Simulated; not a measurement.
CdSe under load (space group P6_3mc), the program with r2SCAN with spin-orbit coupling, rigid bands. Condition of this run: uniaxial stress along c of 2.8 GPa (compression positive) (the target of the relaxation). Band gap 1.06 eV, N_c = 8.87e17 cm⁻³ and N_v = 1.17e19 cm⁻³ at 300 K, conductivity masses along z (a = (4.38, 0.00, 0.00) Å; b = (-2.19, 3.79, 0.00) Å; c = (0.00, 0.00, 6.64) Å) of 0.110 mₑ (electrons) and 0.284 mₑ (holes). Take k_BT = 0.02585 eV.

Problem. Find the intrinsic carrier density and the intrinsic Fermi level.

Solution. n_i = √(N_c N_v) exp(−E_g/2k_BT) = 3.22e18 × exp(−20.50) = 4.0e9 cm⁻³. The level lies (k_BT/2) ln(N_v/N_c) = 33 meV from mid-gap (positive towards the conduction band). Each 0.1 eV added to the gap lowers n_i by a factor of 6.9.

Problem. What built-in voltage has an abrupt junction with N_A = 1e16 and N_D = 1e17 cm⁻³, all dopants ionised?

Solution. V_bi = E_g/e − (k_BT/e) ln(N_c N_v/(N_A N_D)) = 1.06 − 0.02585 × 9.25 = 0.82 V, for the computed gap.

Problem. What thermal injection velocity √(2k_BT/πm) limits a ballistic channel along the direction named?

Solution. 1.62e7 cm/s for electrons and 1.01e7 cm/s for holes, a ratio of √(m_h/m_e) = 1.61, for dilute carriers.

Rigid bands with the computed gap; masses take one relaxation time for all states. Geometry: cell and atoms relaxed with PBEsol.
